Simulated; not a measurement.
Functionals compared on the (11-21) surface of hexagonal (lonsdaleite) Ge in its 1x1 cell, outermost plane spacing 0.24 Å in the ideal cut, in the program (plane waves, PAW). The structure was relaxed with PBE; the other rows are single points on it, each with its references at the same level. Cutoff 420 eV (500 eV for r2SCAN).

Slab: 24 atoms, 10.9 Å thick at the start; k 4x4x1, smearing 0.025 eV, dipole-corrected; all atoms relaxed; start symmetry kept, larger cells not searched; no spin (no spin-polarised run to compare, though such a face may carry moments), no spin-orbit, no U. The slab shows no gap over 0.04 eV on its mesh. These notes are the PBE run's.

| functional | surface energy (J/m²) | work function of the top face (eV) | rough cost of the single point |
|---|---|---|---|
| PBE | 1.03 | 4.31 | – |
| LDA | 1.26 | 4.56 | roughly 2.2 core-minutes |
| PBEsol | 1.17 | 4.37 | roughly 2.2 core-minutes |
| RPBE | 0.92 | 4.20 | about 2.3 core-minutes (a rough figure) |
| r2SCAN | 1.28 | 4.43 | very roughly 5 core-minutes |

The program is a code for electronic structure.
